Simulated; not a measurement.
Start from CuI in the wurtzite structure (space group P6_3mc, No. 186; a = 4.187 Å, c = 6.898 Å).

It is then changed as follows: hydrostatic tension (pressure −1 GPa).

Levels (PAW): PBEsol (420 eV, no spin-orbit coupling); PBEsol+SOC (420 eV, noncollinear with spin-orbit coupling).

The geometry is relaxed with PBEsol.

| Property | Value |
|---|---|
| PBEsol lowest conduction level above the VBM at special points | Γ 1.16 eV; A 2.32 eV; L 2.43 eV; M 2.57 eV |
| PBEsol electron mass | 0.13 mₑ along c, 0.15 mₑ across (at Γ) |
| PBEsol valence-band top at Γ | 0.00, 0.00, -0.09 eV |
| PBEsol gap character | direct at Γ |

With PBEsol+SOC at the same geometry, the lowest conduction level above the VBM at special points goes from Γ 1.16 eV; A 2.32 eV; L 2.43 eV; M 2.57 eV to Γ 0.99 eV; A 2.15 eV; L 2.25 eV; M 2.39 eV; the electron mass goes from 0.13 mₑ along c, 0.15 mₑ across (at Γ) to 0.13 mₑ along c, 0.14 mₑ across (at Γ); the valence-band top at Γ (three highest Kramers pairs, from the VBM) changes from 0.00, 0.00, -0.09 eV to 0.00, -0.06, -0.50 eV; the gap character stays direct at Γ.

Single points use the geometry relaxed with PBEsol. The spin-orbit shifts are approximate. With I present, leaving out spin-orbit coupling can change the band edges. Load acts through the strain it causes; cell and atoms are relaxed under it. Effective masses come from finite differences of ±0.01 Å⁻¹. No phonon test of stability was made. The runs without spin-orbit coupling are not spin-polarised. This is not the structure that CuI has at room temperature and ambient pressure.
